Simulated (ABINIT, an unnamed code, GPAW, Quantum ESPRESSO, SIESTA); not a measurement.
## One structure in several programs: MoSi₂ (P1, 3 atoms in the cell)

Self-consistent single point.

```yaml
crystal:
  lattice:
    - [-1.60500, 1.60500, 3.92500]
    - [1.60500, -1.60500, 3.92500]
    - [1.60500, 1.60500, -3.92500]
  atoms:
    - { symbol: Si, position: [0.65162, 0.66315, 0.99126] }
    - { symbol: Si, position: [0.34219, 0.31510, 0.97653] }
    - { symbol: Mo, position: [0.00618, 0.02174, 0.03221] }
```

All programs got the same cell, k-point mesh and kind of occupations (in the unnamed code's words: kpoints.mp_grid.grid = 7 7 9; scf.occupations.method = gaussian; scf.occupations.width = 0.0073 Ry); potentials, basis and cutoffs are each program's usual ones.

| code | model | pressure (GPa) | largest force (eV/Å) | k-points | cutoff |
|---|---|---|---|---|---|
| Quantum ESPRESSO | PBE, GBRV 1.5 ultrasoft (PBE) pseudopotentials | 3.57 | 1.456 | 807 | 40 Ry |
| ABINIT | PBE, PAW (JTH v2.0 PBE PAW) | 3.93 | 1.465 | 221 | 20 Ha |
| SIESTA | GGA PBE, numerical atomic orbitals DZP, PseudoDojo PBE standard norm-conserving potentials (rewritten from UPF to PSML) | 4.99 | 1.508 | 221 | grid 300 Ry |
| GPAW | PBE, GPAW PAW datasets PBE (gpaw-data 1.0.1) | 4.48 | 1.488 | 221 | 600 eV |
| unnamed code | PBE, default PAW files | 3.78 | 1.459 | 221 | 30.9 Ry |

Size of the force on each atom (eV/Å): Sizes of forces hide their directions.

```
code                Si1    Si2    Mo3
----------------  -----  -----  -----
Quantum ESPRESSO  0.649  1.456  1.367
ABINIT            0.652  1.465  1.378
SIESTA            0.681  1.508  1.386
GPAW              0.667  1.488  1.395
unnamed           0.649  1.459  1.371
```

The spread over the programs that give each value: pressure within 1.42 GPa; largest force within 0.052 eV/Å.

The starting cell has typed, rounded lattice constants, without a prior relaxation at this level. Its atoms were displaced at random from the sites of space group no. 139. On the unnamed code's run: Spin polarisation is off. In the base run, with a pressure of about 4 GPa the cell is away from its equilibrium volume at this level. In the base run, forces exceed 1 eV/Å.

Why do the programs differ, and what cannot be compared?

Differences of this kind can come from the potentials, where these differ, and from what each basis and cutoff leave unconverged. The zero of total energies and Fermi levels follows the potentials and each program's conventions, so they are not compared here. SIESTA uses small atom-centred bases, whose incompleteness enters pressures, forces and empty levels differently from a plane-wave cutoff. The unnamed code's pressure is given at a fixed set of plane waves, as the other plane-wave codes print theirs; with its correction for the finite basis it is 3.82 GPa. The unnamed code's smearing width was typed in Ry to four decimals, so it matches the others to a few per cent. Four programs use 221 k-points, which time reversal leaves of the mesh's 441. Quantum ESPRESSO's 807 are more than the whole mesh holds, so it sampled a different set from the same input, which can also shift its values somewhat. In the pressure, SIESTA (by 1.13) lies more than 1 GPa from the median of the plane-wave programs.

Left out of this page: Elk (not drawn, or without a comparable value); FLEUR (stopped by limits of time or memory).

The unnamed code is a program for electronic structure.

Keys are those of the unnamed code.
